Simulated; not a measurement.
# A slab of composition GeH (8 atoms a cell, 10.2 Å from the lowest to the highest atom), a constructed model, named by its composition alone, at the in-plane lattice given

Method: HSE06, at the PBE geometry (plane waves to 420 eV, PAW).

Set-up: 8 atoms; mesh 6x6x1; 0.025 eV smearing; dipole correction on; single point; on the structure that PBE left; no spin, no spin-orbit, no U.

End structure:

```xyz
8
Lattice="4.0600 0.0000 0.0000 2.0300 3.5161 0.0000 0.0000 0.0000 27.0000" Properties=species:S:1:pos:R:3 pbc="T T T"
Ge     0.0000     0.0000     9.3801
Ge     2.0300     1.1720    10.1196
H      0.0000     0.0000     7.8291
H      2.0300     1.1720    11.6713
Ge     2.0300     1.1720    15.7804
Ge     4.0600     2.3440    16.5199
H      2.0300     1.1720    14.2287
H      4.0600     2.3440    18.0709
```

The gap of the slab on its k-mesh is 1.73 eV and the highest filled level below the top vacuum level comes out as 5.29 eV. The cost is around 5 core-minutes (rough).
